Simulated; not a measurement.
The work function (top / bottom face where they differ) in a series of structures.

Cell A: a slab of Ru (hcp, P6₃/mmc) cut along (0001), 21 atoms, hexagonal cell of 5.44 Å (25.7 Å²), symmetry P3m1, 10.4 Å thick under 16 Å of vacuum, in-plane vectors held at the crystal's; planes from bottom to top: Ru4 × 5 | Cl; added, foreign or displaced atoms, above the top plane: Cl bound to 3 Ru at 2.50 Å; spin state with PBE: run without spin, k-point mesh 10×10×1.
```
Ru20Cl
1.0
    5.44387     0.00000     0.00000
    2.72194     4.71453     0.00000
    0.00000     0.00000    26.52755
Ru Cl
20 1
Cartesian
  0.00015   0.00009   8.08677
  2.72178   0.00009   8.08677
  1.36097   2.35709   8.08677
  4.08290   2.35727   8.09640
  5.44533   1.57067  10.15274
  2.72048   1.57067  10.15274
  6.80484   3.92878  10.15100
  4.08290   3.93046  10.15274
 -0.00536  -0.00310  12.31116
  2.72730  -0.00310  12.31116
  1.36097   2.36346  12.31116
  4.08290   2.35727  12.32086
  5.43823   1.57477  14.47796
  2.72757   1.57477  14.47796
  6.80484   3.92878  14.50101
  4.08290   3.92227  14.47796
  0.01568   0.00905  16.54872
  2.70626   0.00905  16.54872
  1.36097   2.33917  16.54872
  4.08290   2.35727  16.52343
  1.36097   0.78576  18.50579
```

Cell B: a slab of Ru (hcp, P6₃/mmc) cut along (0001), 6 atoms, hexagonal cell of 2.72 Å (6.4 Å²), symmetry P3m1, 10.5 Å thick under 16 Å of vacuum, in-plane vectors held at the crystal's; planes from bottom to top: Ru × 5 | Cl; added, foreign or displaced atoms, above the top plane: Cl bound to 3 Ru at 2.53 Å; spin state with PBE: run without spin, k-point mesh 20×20×1.
```
Ru5Cl
1.0
    2.72194     0.00000     0.00000
    1.36097     2.35727     0.00000
    0.00000     0.00000    26.52755
Ru Cl
5 1
Direct
  0.00000   0.00000   0.30484
  0.66667   0.66667   0.38234
  0.00000   0.00000   0.46379
  0.66667   0.66667   0.54560
  0.00000   0.00000   0.62428
  0.33333   0.33333   0.69878
```

Computed with an electronic-structure code (plane waves, PAW), the program's default PAW set, cutoff 420 eV, 500 eV for r2SCAN. The structures are at rest with PBE, within the held lattices; other levels are single points on them. Neutral cells; Fermi-Dirac smearing of at most 0.10 eV in the solids, energies taken to zero width. The lattices are those relaxed with PBE, so at other levels the solids can be strained, which adds to the spread. Larger cells are relaxed from a start prepared with the learned potential CHGNet till forces fall under 0.03 eV/Å, which some starts already meet. Cells are local rest points, mostly with their start's symmetry. The d electrons get no Hubbard U. No correction for cell size. Spin-orbit coupling is left out. A dispersion term ran beside these levels; it doesn't touch the electrons. Vacuum level less Fermi level; the slabs are metallic.

Q: What does r2SCAN give for the work function (top / bottom face where they differ) of each cell (eV)?

A: 
| cell | r2SCAN |
|---|---|
| A | 4.92 / 4.99 |
| B | 4.94 / 4.96 |

With r2SCAN the top face's value differs by no more than 0.02 eV between the cells.

Q: And at the other levels?

A: 
```csv
system,PBE
A,4.84 / 4.98
B,4.75 / 4.96
```

With PBE the top face's value of A exceeds that of B by 0.09 eV.

The program is a first-principles code.
